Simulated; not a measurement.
## extra electron seeded on Ti (metastable anatase TiO2 host)

All values below come from PBE, PAW (plane waves to 420 eV). Set-up: 108-site cell; Γ-point k-points; start: electron seeded on Ti; no Hubbard U; zone-centre errors of half an eV possible; relaxed from one start, so a lower configuration may exist.

Neighbours after relaxation, in Å: of the Ti atom: O 1.94, O 1.94, O 1.94, O 1.95, O 2.01, O 2.01.

```
charge  moment (μB)  largest move off a lattice site (Å)
------  -----------  -----------------------------------
−1              0.9                                 0.00
```

The carrier isn't trapped on one atom: none holds more than 0.02 μB.

All states together cost around 19 core-minutes (rough).
